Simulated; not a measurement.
Output of an unnamed-code run (abridged):

```
WARN the atoms were moved onto the symmetric positions of the space group found under crystal.symmetry.tolerance 1.0e-5 (fractional …
WARN dft: RAYON_NUM_THREADS=1 ignored (pool sized by the plan → 1); use --threads N
Pseudopotentials: kind: paw
Pseudopotential: Cd, paw, valence charge 20
Pseudopotential: I, paw, valence charge 17
Crystal: 18 atoms, lattice volume = 646.402 Å³
Basis set: ecut = 420 eV, 12435 PW (Γ), exchange–correlation on 60×60×576 points (8 copies of the dense FFT grid, shifted against one another)
Bands: 195, of which v1, the nominal top of the filled ones, is band 162 counted from 1 (161 counted from 0)
Symmetry: 12 space group operations
Space group: P-3m1 (ITA 164), of the structure as read, at distance tolerance 8.6e-5 Å
k-points: 7 of 36
Initial density: superposition of atomic densities (chi_scale 0.1, normalization cell, long waves kept (reshape's long-wave potential 0.23 eV rms))
Initial wavefunctions: pseudopotential atomic-orbital guess
Eigensolver: davidson
Functional: x = pbe(κ = 0.804, μ = 0.2195149727645171), c = pbe(β = 0.06672455060314922)
SCF iter   1: F=—  HF=-139709.062475 eV  |F-HF|=—  |Δ(HF+E_count)|=         —  Δρ=6.16e-2  dr2=5.37e1  ethr=3.10e-3  ⟨swp⟩=4.4  Hψ=4328  notcnv=0  defer=196
all-band conjugate gradients solve this SCF's bands
preconditioner: auto → Resta (q_TF=auto, 2.432 Å⁻¹)
SCF iter   2: F=—  HF=-139693.582561 eV  |F-HF|=—  |Δ(HF+E_count)|=    1.55e1  Δρ=1.26e-2  dr2=1.27e0  ethr=3.10e-3  ⟨swp⟩=3.1  Hψ=2844  notcnv=0  defer=194
SCF iter   3: F=—  HF=-139693.345724 eV  |F-HF|=—  |Δ(HF+E_count)|=   2.37e-1  Δρ=5.75e-3  dr2=1.27e-1  ethr=3.91e-4  ⟨swp⟩=3.0  Hψ=1638  notcnv=0  defer=216
SCF iter   4: F=—  HF=-139693.405962 eV  |F-HF|=—  |Δ(HF+E_count)|=   6.02e-2  Δρ=1.45e-3  dr2=1.28e-2  ethr=3.91e-5  ⟨swp⟩=3.0  Hψ=2360  notcnv=0  defer=217
SCF iter   5: F=—  HF=-139693.409769 eV  |F-HF|=—  |Δ(HF+E_count)|=   3.81e-3  Δρ=4.11e-4  dr2=1.46e-3  ethr=3.95e-6  ⟨swp⟩=2.0  Hψ=2624  notcnv=0  defer=217
SCF iter   6: F=—  HF=-139693.410336 eV  |F-HF|=—  |Δ(HF+E_count)|=   5.67e-4  Δρ=1.07e-4  dr2=1.42e-4  ethr=4.49e-7  ⟨swp⟩=2.0  Hψ=1736  notcnv=0  defer=217
SCF iter   7: F=—  HF=-139693.410624 eV  |F-HF|=—  |Δ(HF+E_count)|=   2.88e-4  Δρ=4.51e-5  dr2=1.00e-4  ethr=4.37e-8  ⟨swp⟩=2.0  Hψ=1723  notcnv=0  defer=217
SCF iter   8: F=—  HF=-139693.410648 eV  |F-HF|=—  |Δ(HF+E_count)|=   2.37e-5  Δρ=1.51e-5  dr2=2.28e-6  ethr=3.09e-8  ⟨swp⟩=2.0  Hψ=1394  notcnv=0  defer=216
SCF iter   9: F=—  HF=-139693.410235 eV  |F-HF|=—  |Δ(HF+E_count)|=   4.13e-4  Δρ=4.26e-6  dr2=1.81e-7  ethr=7.05e-10  ⟨swp⟩=2.4  Hψ=1728  notcnv=0  defer=216
SCF iter  10: F=-139693.410235 eV  HF=-139693.410235 eV  |F-HF|=8.53e-9  |Δ(HF+E_count)|=   7.78e-7  Δρ=2.06e-6  dr2=5.81e-8  ethr=3.09e-11  ⟨swp⟩=17.4  Hψ=8953  notcnv=0
SCF 1 converged in 10 iterations: F = -139693.410235 eV  dr2 = 5.81e-8
SCF converged after 10 iterations
Free energy (F): -139693.410235 eV
Harris-Foulkes:  -139693.410235 eV  (|F-HF|=8.53e-9)
Internal energy: -139693.410235 eV  (E = F + TS)
E sigma→0 (E₀):  -139693.410235 eV
Fermi energy:    6.241180 eV
--- Per-component energies (eV) ---
  E_band       = -7556.190199
  E_kinetic    = 4558.624652
  E_local      = -54666.476695  (includes V_loc(G=0)·N_el)
  E_nonlocal   = 2109.995409
  E_hartree    = 25121.180903
  E_xc         = -2236.432844
  E_vxc        = -2511.798243  (∫ρ·V_xc dr)
  E_paw        = -82002.260355  (= ΣΔE_a)
  E_vpaw       = -7288.879117  (= ΣTr[D̂ρ^β])
  E_aug_tail   = -0.027924  (compensation charges beyond the density's cutoff)
  E_ewald      = -32578.013383
  E_smearing   = -0.000000  (= −TS)
  E_closure    = -0.000000  (closes the sum)
  Σ components = -139693.410235   (vs F -139693.410235, Δ=0.00e0)
--- Forces (eV/Å), atoms counted from 1 ---
  atom   1  Cd     0.00000000     0.00000000    -0.01403808
  atom   2  Cd    -0.00000000    -0.00000000     0.01403808
  atom   3  Cd    -0.00000000    -0.00000000     0.00000217
  atom   4  Cd     0.00000000     0.00000000    -0.00000217
  atom   5  Cd     0.00000000     0.00000000    -0.01435735
  atom   6  Cd    -0.00000000    -0.00000000     0.01435735
  atom   7  I      0.00000000     0.00000000    -0.46362117
  atom   8  I     -0.00000000    -0.00000000     0.46362117
  atom   9  I     -0.00000000    -0.00000000     0.43306697
  atom  10  I      0.00000000     0.00000000    -0.43306697
  atom  11  I     -0.00000000    -0.00000000     0.41887255
  atom  12  I      0.00000000     0.00000000    -0.41887255
  atom  13  I      0.00000000     0.00000000    -0.46298887
  atom  14  I      0.00000000    -0.00000000     0.46298887
  atom  15  I      0.00000000     0.00000000     0.44240522
  atom  16  I      0.00000000    -0.00000000    -0.44240522
  atom  17  I     -0.00000000    -0.00000000    -0.45881357
  atom  18  I      0.00000000     0.00000000     0.45881357
  max |Σ_I F_I| component: 1.67e-16 eV/Å
--- Stress (GPa, compression-positive) ---
        3.176795      -0.000000       0.000000
       -0.000000       3.176795       0.000000
       -0.000000       0.000000       2.870637
  P = ⅓ Tr σ = 3.0747 GPa (30.747 kbar)
  The stress holds the Pulay correction. Without it, at fixed plane waves, as pw.x and ABINIT print it: P = 3.0562 GPa
--- Band table (eV; the first three rows and the last of 7) ---
  k-point 0: bands = ["-95.2656", "-95.2656", "-95.2585", "-95.2585", "-95.2460", "-95.2460", "-56.3352", "-56.3352", "-56.3352", "-56.3352", "-56.3292", "-56.3292", "-56.3281", "-56.3281", "-56.3281", "-56.3281", "-56.3219", "-56.3219", "-56.3156", [...]
  k-point 1: bands = ["-95.2656", "-95.2656", "-95.2585", "-95.2585", "-95.2459", "-95.2459", "-56.3353", "-56.3353", "-56.3352", "-56.3352", "-56.3291", "-56.3291", "-56.3282", "-56.3282", "-56.3282", "-56.3282", "-56.3219", "-56.3219", "-56.3157", [...]
  k-point 2: bands = ["-95.2656", "-95.2656", "-95.2585", "-95.2585", "-95.2459", "-95.2459", "-56.3354", "-56.3354", "-56.3353", "-56.3353", "-56.3291", "-56.3291", "-56.3284", "-56.3284", "-56.3282", "-56.3282", "-56.3219", "-56.3219", "-56.3158", [...]
  k-point 6: bands = ["-95.2656", "-95.2656", "-95.2585", "-95.2585", "-95.2459", "-95.2459", "-56.3354", "-56.3354", "-56.3354", "-56.3354", "-56.3291", "-56.3291", "-56.3284", "-56.3284", "-56.3284", "-56.3284", "-56.3219", "-56.3219", "-56.3158", [...]
```

The structure:

```xyz
18
Lattice="4.1949 0.0000 0.0000 -2.0974 3.6329 0.0000 0.0000 0.0000 42.4161" Properties=species:S:1:pos:R:3 pbc="T T T"
Cd     0.0000     2.4219    10.6040
Cd     2.0974     1.2110    31.8120
Cd     0.0000     0.0000    17.6748
Cd     0.0000     0.0000    24.7413
Cd     0.0000     0.0000     3.5375
Cd     0.0000     0.0000    38.8786
I      2.0974     1.2110    15.9951
I      0.0000     2.4219    26.4210
I      0.0000     2.4219     5.2214
I      2.0974     1.2110    37.1946
I      0.0000     2.4219    40.5667
I      2.0974     1.2110     1.8493
I      2.0974     1.2110    23.0616
I      0.0000     2.4219    19.3544
I      0.0000     2.4219    33.4960
I      2.0974     1.2110     8.9201
I      0.0000     0.0000    30.1324
I      0.0000     0.0000    12.2837
```

**Question.** Write an input that gives this output.

**Answer.** Other spellings and defaults could give the same log, and not every line can be read from it. The input that was run (DFT, PBE, plane waves, PAW files):

Unnamed-code input:
```yaml
crystal:
  lattice:
    - [4.19489300, 0.00000000, 0.00000000]
    - [-2.09744700, 3.63288400, 0.00000000]
    - [0.00000000, 0.00000000, 42.41606200]
  atoms:
    - { symbol: Cd, position: [0.33333300, 0.66666700, 0.25000000] }
    - { symbol: Cd, position: [0.66666700, 0.33333300, 0.75000000] }
    - { symbol: Cd, position: [0.00000000, 0.00000000, 0.41670000] }
    - { symbol: Cd, position: [0.00000000, 0.00000000, 0.58330000] }
    - { symbol: Cd, position: [0.00000000, 0.00000000, 0.08340000] }
    - { symbol: Cd, position: [0.00000000, 0.00000000, 0.91660000] }
    - { symbol: I, position: [0.66666700, 0.33333300, 0.37710000] }
    - { symbol: I, position: [0.33333300, 0.66666700, 0.62290000] }
    - { symbol: I, position: [0.33333300, 0.66666700, 0.12310000] }
    - { symbol: I, position: [0.66666700, 0.33333300, 0.87690000] }
    - { symbol: I, position: [0.33333300, 0.66666700, 0.95640000] }
    - { symbol: I, position: [0.66666700, 0.33333300, 0.04360000] }
    - { symbol: I, position: [0.66666700, 0.33333300, 0.54370000] }
    - { symbol: I, position: [0.33333300, 0.66666700, 0.45630000] }
    - { symbol: I, position: [0.33333300, 0.66666700, 0.78970000] }
    - { symbol: I, position: [0.66666700, 0.33333300, 0.21030000] }
    - { symbol: I, position: [0.00000000, 0.00000000, 0.71040000] }
    - { symbol: I, position: [0.00000000, 0.00000000, 0.28960000] }
basis:
  ecutwfc: 420.0
kpoints:
  mp_grid:
    grid: [6, 6, 1]
hamiltonian:
  xc: pbe
  pseudopotentials:
    paw: { folder: ./paw }
    kind: paw
scf:
  occupations:
    method: fixed
output:
  forces: true
  eigenvalues: true
  stress: true
```

The starting cell comes from a database of computed structures (which also holds hypothetical and non-ambient phases and stackings), without a prior relaxation at this level. Its lattice was rescaled by a random factor within 2.5 % of one. Spin-orbit coupling is off. With a pressure of about 3 GPa the cell is away from its equilibrium volume at this level. The unnamed code's pressure includes its estimate of the finite-basis (Pulay) stress.

The unnamed code is a quantum-chemistry and plane-wave program.
